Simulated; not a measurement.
Input and output of a self-consistent single point for SnS (Cmcm, 4 atoms in the cell) (unnamed code).

Computed with PBE0, default PAW files made with PBE (plane waves; the unnamed code).

```
CELL_PARAMETERS angstrom
      2.02579    -5.84209     0.00000
      2.02579     5.84209     0.00000
      0.00000     0.00000     4.05146
ATOMIC_POSITIONS crystal
  Sn 0.87178 0.12822 0.75000
  Sn 0.12822 0.87178 0.25000
  S  0.65387 0.34613 0.75000
  S  0.34613 0.65387 0.25000
```

Reference input (self-consistent single point, DFT, PBE0, plane waves, default PAW files made with PBE): basis.ecutwfc = 420 eV; kpoints.mp_grid.grid = 5 5 4; kpoints.mp_grid.shift = 0.5 0.5 0.5; hamiltonian.xc = pbe0; hamiltonian.pseudopotentials = {kind: paw} (the program's default PAW files); scf.occupations.method = gaussian; scf.occupations.width = 0.01 eV. This run's input differs from it in these lines:

Unnamed-code input:
```diff
@@ -16,3 +16,3 @@
     grid: [5, 5, 4]
-    shift: [0.5, 0.5, 0.5]
+    shift: [0.0, 0.0, 0.5]
 hamiltonian:
```

Output, abridged:

```
   [... inner SCF lines left out ...]
SCF 1 stopped early in 4 iterations: F = -13854.246908 eV  dr2 = 2.92e-5
Functional: x = 0.75 pbe(κ = 0.804, μ = 0.2195149727645171) + 0.25 exact, c = pbe(β = 0.06672455060314922)
Exchange kernel: α = 0.2500, full range, Wigner–Seitz truncation, v(0) = 15047.8935 eV·Å³, q-mesh 5×5×4, nearest image of the exchange supercell L = 16.21 Å, …
SCF 2 stopped early in 7 iterations: F = -13862.273161 eV  dr2 = 5.49e-6
hybrid outer 1: dexx = +2.094e-2 eV, tail = 1.34e-4 eV
   [... lines left out ...]
hybrid outer 2: dexx = +4.531e-6 eV, tail = 9.44e-8 eV, Δε = 3.65e-3 eV (about 1.39e-4 eV left of the loop's levels), ΔF = 1.81e-2 eV/Å (tail 3.07e-3)
Exchange kernel: α = 0.2500, full range, Wigner–Seitz truncation, v(0) = 15047.8935 eV·Å³, q-mesh 5×5×4, nearest image of the exchange supercell L = 16.21 Å, …
SCF 4 converged in 2 iterations: F = -13862.272462 eV  dr2 = 8.52e-10
hybrid outer 3: dexx = +3.896e-9 eV, tail = 1.86e-9 eV, Δε = 2.78e-5 eV (about 4.48e-6 eV left of the loop's levels), ΔF = 4.27e-4 eV/Å (tail 4.30e-4)
hybrid SCF converged: 3 outer / 15 inner (+4 warm-up), last move |dexx| = 3.90e-9 eV, tail = 1.86e-9 eV
Stability not checked (fock_operator)
Free energy (F): -13862.272462 eV
Frozen-core exchange: fock
Internal energy: -13862.272462 eV  (E = F + TS)
E sigma→0 (E₀):  -13862.272462 eV
Fermi energy:    8.831840 eV
--- Forces (eV/Å), atoms counted from 1 ---
  atom   1  Sn    -0.00000000    -0.18750602     0.00000000
  atom   2  Sn     0.00000000     0.18750602    -0.00000000
  atom   3  S      0.00000000     0.05294938    -0.00000000
  atom   4  S     -0.00000000    -0.05294938     0.00000000
--- Stress (GPa, compression-positive) ---
        1.557001      -0.000000      -0.000000
       -0.000000       1.120003      -0.000000
       -0.000000      -0.000000       1.613460
  P = ⅓ Tr σ = 1.4302 GPa (14.302 kbar)
  The stress holds the Pulay correction. Without it, at fixed plane waves, as pw.x and ABINIT print it: P = 1.3916 GPa
```

The run converged, with 19 iterations in all over 4 SCF loops. Against the reference run the free energy stays essentially unchanged (within 1 meV/atom), the pressure stays at 1.43 GPa, the largest force stays at 0.188 eV/Å and the gap on the mesh goes from 1.782 to 2.155 eV.

The starting cell comes from a database of computed structures (which also holds hypothetical and non-ambient phases and stackings), without a prior relaxation at this level. Its lattice was rescaled by a random factor within 2.5 % of one. The unnamed code's pressure includes its estimate of the finite-basis (Pulay) stress. Another mesh or the band path of this cell gives a smaller gap, so this value is not converged in the mesh.

Cost on one core of a shared machine: roughly 2 min.
